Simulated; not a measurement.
## Ti3Al (0 0 1) on alpha cristobalite (1 0 1) (film strained to the substrate, started from cuts of the bulks and a machine-learned relaxation; slabs Si28O56 and Ti36Al12, both on their bulk formulas)

A periodic stack without vacuum, Ti3Al (0 0 1) on alpha cristobalite (1 0 1) (film strained to the substrate, started from cuts of the bulks and a machine-learned relaxation; slabs Si28O56 and Ti36Al12, both on their bulk formulas): substrate slab Si28O56, film Ti36Al12, surface cells [[-1, 1], [-1, -1]] and [[2, 1], [-1, 1]], film strained by +1.1 and +2.0 %, outermost planes OSi/OSi and AlTi/AlTi as cut, which need not be the usual terminations.

The start was prepared with a machine-learned potential, and the result is one local minimum, with the in-plane cell held and forces under 0.04 eV/Å; the film can end far from its bulk form.

These are PBE (plane waves to 420 eV, PAW) values and carry that method's errors. No spin–orbit coupling; the runs are not spin-polarised; PBE gaps are too small against experiment. Its k-point mesh 3×3×1, Fermi–Dirac width 0.05 eV.

```
Item                                                                                        Value
--------------------------------------------------------------------------------  ---------------
interface area                                                                            88.8 Å²
period                                                                                    22.82 Å
heights between the nearest atoms of the two slabs at the two interfaces          1.14 and 1.12 Å
Si–Ti contacts across the interfaces within 1.22 times the sum of covalent radii  24, mean 2.81 Å
O–Ti contacts across the interfaces within 1.22 times the sum of covalent radii   24, mean 2.22 Å
Al–Si contacts across the interfaces within 1.22 times the sum of covalent radii   4, mean 2.63 Å
Al–O contacts across the interfaces within 1.22 times the sum of covalent radii    3, mean 1.96 Å
```

```
CELL_PARAMETERS angstrom
     10.10288    -0.00060    -0.01122
     -4.98787     8.78129    -0.28246
      4.38020    -3.35052    22.93747
ATOMIC_POSITIONS crystal
  Si 0.31412 0.41576 0.06996
  Si 0.80496 0.85005 0.07157
  Si 0.87224 0.40587 0.05919
  Si 0.38644 0.94720 0.07309
  Si 0.77676 0.41740 0.19323
  Si 0.32067 0.94257 0.20238
  Si 0.05459 0.76439 0.05128
  Si 0.52648 0.29373 0.04769
  O  0.43933 0.38583 0.09275
  O  0.90370 0.77879 0.08769
  O  0.21537 0.26433 0.01947
  O  0.67800 0.72164 0.02411
  O  0.85089 0.38126 0.12722
  O  0.41501 0.93334 0.13832
  O  0.90287 0.96363 0.02204
  O  0.37218 0.54966 0.02795
  O  0.19956 0.90267 0.08771
  O  0.71563 0.42418 0.05369
  O  0.22186 0.44951 0.13115
  O  0.75044 0.92842 0.13296
  O  0.02379 0.58607 0.05679
  O  0.50218 0.14097 0.07283
  O  0.64485 0.46436 0.19141
  O  0.23698 0.04947 0.20970
  Si 0.08113 0.63856 0.25244
  Si 0.62408 0.13159 0.26178
  Si 0.57066 0.57297 0.22947
  Si 0.10138 0.09705 0.22905
  Si 0.58269 0.67357 0.36675
  Si 0.10897 0.21144 0.36868
  Si 0.76485 0.91390 0.20011
  Si 0.22275 0.42149 0.19748
  O  0.13218 0.50423 0.24262
  O  0.71557 0.03047 0.24742
  O  0.90787 0.56075 0.23332
  O  0.44392 0.01878 0.25197
  O  0.59626 0.59868 0.29809
  O  0.08889 0.14938 0.29938
  O  0.70200 0.26093 0.22025
  O  0.19448 0.76913 0.21292
  O  0.93681 0.95314 0.20952
  O  0.39045 0.49105 0.21991
  O  0.08613 0.71917 0.32110
  O  0.64002 0.21775 0.32968
  O  0.64955 0.73648 0.20665
  O  0.13342 0.23614 0.19629
  O  0.45548 0.73267 0.37451
  O  0.06076 0.34852 0.38966
  Si 0.88505 0.91486 0.42848
  Si 0.41198 0.38232 0.42793
  Si 0.40416 0.84969 0.42094
  Si 0.93930 0.40028 0.42899
  Si 0.38977 0.92181 0.55136
  Si 0.88816 0.49933 0.55327
  Si 0.60200 0.20088 0.39846
  Si 0.06097 0.71659 0.39101
  O  0.97785 0.81901 0.42441
  O  0.50808 0.29420 0.43180
  O  0.74557 0.81930 0.38561
  O  0.28716 0.27736 0.37917
  O  0.44115 0.85295 0.48670
  O  0.98808 0.45321 0.49775
  O  0.53321 0.54552 0.40721
  O  0.00043 0.07557 0.40571
  O  0.76312 0.26263 0.42660
  O  0.22318 0.78538 0.41828
  O  0.82666 0.95678 0.49652
  O  0.32245 0.41533 0.49085
  O  0.49774 0.02078 0.40458
  O  0.95162 0.54148 0.40343
  O  0.28424 0.99153 0.53778
  O  0.75323 0.49743 0.52456
  Si 0.15211 0.03717 0.57343
  Si 0.64218 0.56085 0.57013
  Si 0.29821 0.38908 0.55960
  Si 0.80819 0.89706 0.55859
  O  0.53273 0.04988 0.59243
  O  0.97054 0.66358 0.60000
  O  0.29916 0.79295 0.59619
  O  0.80963 0.38366 0.60372
  O  0.47092 0.39790 0.56374
  O  0.97843 0.89288 0.55737
  O  0.17390 0.19580 0.55531
  O  0.67279 0.70952 0.54197
  Ti 0.44546 0.91868 0.66293
  Ti 0.77883 0.58687 0.66576
  Ti 0.10111 0.25258 0.65743
  Ti 0.08973 0.96505 0.76111
  Ti 0.43433 0.64355 0.76290
  Ti 0.75562 0.30333 0.75846
  Ti 0.25731 0.31123 0.76110
  Ti 0.59352 0.96687 0.76243
  Ti 0.92665 0.63011 0.75929
  Ti 0.27747 0.58551 0.66266
  Ti 0.60819 0.24842 0.65360
  Ti 0.94710 0.92851 0.65920
  Ti 0.12209 0.75307 0.66006
  Ti 0.45715 0.43638 0.65979
  Ti 0.78262 0.07942 0.66381
  Ti 0.42475 0.13449 0.75786
  Ti 0.75839 0.80560 0.76131
  Ti 0.08625 0.46467 0.75940
  Al 0.26606 0.10294 0.67198
  Al 0.61101 0.75867 0.66558
  Al 0.94222 0.41375 0.66141
  Al 0.25863 0.80112 0.76058
  Al 0.58887 0.46511 0.76043
  Al 0.92707 0.13649 0.76222
  Ti 0.40641 0.00924 0.86070
  Ti 0.73515 0.68351 0.86504
  Ti 0.06489 0.34470 0.86367
  Ti 0.06911 0.07583 0.96351
  Ti 0.38580 0.73649 0.96861
  Ti 0.72343 0.40326 0.96027
  Ti 0.22415 0.39097 0.95868
  Ti 0.53659 0.04395 0.97046
  Ti 0.89225 0.73114 0.95720
  Ti 0.24017 0.68194 0.86238
  Ti 0.57459 0.36069 0.86276
  Ti 0.90553 0.01875 0.86683
  Ti 0.07762 0.85288 0.86287
  Ti 0.40929 0.52241 0.86587
  Ti 0.73483 0.18179 0.86684
  Ti 0.39410 0.21688 0.95176
  Ti 0.71967 0.89225 0.96666
  Ti 0.04941 0.56542 0.95836
  Al 0.23828 0.18216 0.85969
  Al 0.57347 0.85235 0.86661
  Al 0.90564 0.51457 0.86000
  Al 0.22452 0.89306 0.95709
  Al 0.54561 0.56030 0.96797
  Al 0.88584 0.23384 0.96273
```
